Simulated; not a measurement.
Consider SrF2 in the fluorite structure (space group Fm-3m, No. 225; a = 5.8573 Å).

(Cell as relaxed with PBE.)

Levels (PAW): PBE (420 eV, without spin-orbit coupling); PBEsol (420 eV, scalar-relativistic without spin-orbit coupling).

Each level relaxes its own structure.

| base | PBE | PBEsol |
|---|---|---|
| volume per atom | 16.75 Å³ | 15.91 Å³ |
| lattice parameter a | 11.069 bohr | 10.881 bohr |
| band gap | 6.78 eV | 6.90 eV |

Perturbation: hydrostatic tension (pressure −1 GPa).

| quantity | PBE | PBEsol |
|---|---|---|
| gap character | indirect, X → Γ | indirect, X → Γ |
| band gap | 6.70 eV | 6.83 eV |
| electron mass | 0.52 mₑ (at Γ) | 0.51 mₑ (at Γ) |
| lattice parameter a | 11.127 bohr | 10.932 bohr |

PBE's band gap lies 0.13 eV below PBEsol's; PBE's lattice parameter a lies 0.195 bohr above PBEsol's (1.8 %); the two agree on the gap character. Neither level is exact; PBEsol is the comparison here, not a measurement.

Load acts through the strain it causes; cell and atoms are relaxed under it. Masses are band curvatures over ±0.01 Å⁻¹ around the edge. Whether these cells are dynamically stable was not tested.
